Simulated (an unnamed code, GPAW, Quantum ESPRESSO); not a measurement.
**YCo₃B₂ (P6/mmm, 6 atoms in the cell) computed with different codes at matched settings**

Self-consistent single point, at a second geometry (lattice scaled by 0.98). First geometry:

```xyz
6
Lattice="5.0329 0.0000 0.0000 -2.5164 4.3586 0.0000 0.0000 0.0000 2.9294" Properties=species:S:1:pos:R:3 pbc="T T T"
Y      0.0000     0.0000     0.0000
Co     2.5164     0.0000     1.4647
Co     1.2582     2.1793     1.4647
Co    -1.2582     2.1793     1.4647
B      0.0000     2.9057     0.0000
B      2.5164     1.4529     0.0000
```
Moments meant for the start (each program seeds them in its own way; μB, in the order of the atoms Y Co Co Co B B): 0.0 3.0 3.0 3.0 0.0 0.0.

Shared settings, as the unnamed code writes them: kpoints.mp_grid.grid = 6 6 9; scf.occupations.method = gaussian; scf.occupations.width = 0.272 eV. Potentials and cutoffs stand in the table.

| code | model | ΔF from the first geometry (meV/atom) | cutoff |
|---|---|---|---|
| GPAW | LDA (Perdew-Wang 92), GPAW PAW datasets LDA (gpaw-data 1.0.1) | -9.3 | 950 eV |
| unnamed code | LDA (PW92), PAW files made with PBE | -12.5 | 420 eV |
| Quantum ESPRESSO | LDA (PZ), GBRV 1.5 ultrasoft (LDA) pseudopotentials | -12.2 | 50 Ry |

On the unnamed code's run: the starting moments vanished: the run ended non-magnetic, which need not be the lowest state. The program warned that a starting moment was not kept.

The spread over the programs that give each value: ΔF from the first geometry within 3.2 meV/atom.

The unnamed code's pressure at the second geometry, with its correction for the finite basis, is 4.04 GPa. The same LDA comes in different parametrisations, which differ slightly.

The starting cell comes from a database of computed structures (which also holds hypothetical and non-ambient phases and stackings), without a prior relaxation at this level. For this run, on top of that: lattice scaled by 0.98.

Left out of this page: Elk (not drawn, or without a comparable value).

Keys are those of the unnamed code.
